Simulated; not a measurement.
# RbGeBr3: tensor shear ε_yz = −0.93 %

The reference is RbGeBr3 (space group P2_1/m, No. 11; a cell from a computed database, its experimental status unchecked).

```
RbGeBr3
1.0
    6.00483     0.00000     0.00000
    0.00000     7.53451     0.00000
   -2.38559     0.00000     7.56882
Rb Ge Br
2 2 6
Direct
  0.31243   0.75000   0.68530
  0.68757   0.25000   0.31470
  0.03800   0.75000   0.08331
  0.96200   0.25000   0.91669
  0.64207   0.75000   0.11967
  0.35793   0.25000   0.88033
  0.81952   0.50213   0.70053
  0.18048   0.49787   0.29947
  0.18048   0.00213   0.29947
  0.81952   0.99787   0.70053
```

Cartesian axes are those of the cell as printed.

It is then changed as follows: tensor shear ε_yz = −0.93 % (engineering shear γ = -0.0186); the atoms relax in the strained cell.

Calculations: PBEsol/PAW, no spin-orbit coupling. Settings: 6×5×5 k-points, 0.05 eV Fermi–Dirac smearing.

The volume per atom stays 34.24 Å³ and the space group changes from P2_1/m (No. 11) to P-1 (No. 2). The shortest interatomic distance remains 2.480 Å and the energy is nearly the same. The band gap is 2.94 eV, against 2.92 eV before the strain; the valence band maximum was found on different sets of k-points in the two cells, so this small difference may come from the sampling alone. The gap is indirect, from the highest sampled valence state at k = (-1/2, 0.200, 0.200) in the run's primitive reciprocal basis → Y. The electron mass is 0.22 mₑ along x, 1.1 mₑ along y, 2.3 mₑ along z (at the conduction band minimum) and the largest internal atomic displacement amounts to 0.060 Å. The stress (xx, yy, zz, yz, xz, xy; compression positive) amounts to (0.00, -0.02, 0.02, 0.01, 0.00, 0.00) GPa.

Final structure:

```xyz
10
Lattice="6.0048 0.0000 0.0000 0.0000 7.5345 -0.0701 -2.3856 -0.0704 7.5688" Properties=species:S:1:pos:R:3 pbc="T T T"
Rb     0.2431     5.6191     5.1369
Rb     3.3762     1.8451     2.3618
Ge     0.0277     5.6856     0.5782
Ge     3.5916     1.7785     6.9206
Br     3.5676     5.6984     0.8501
Br     0.0516     1.7657     6.6486
Br     3.2575     3.7072     5.3198
Br     0.3618     3.7569     2.1790
Br     0.3751     0.0201     2.3200
Br     3.2442     7.4440     5.1787
```

Masses are band curvatures over ±0.01 Å⁻¹ around the edge. Stability against distortions was not tested. Labels are those of the standard path for the cell's own space group.
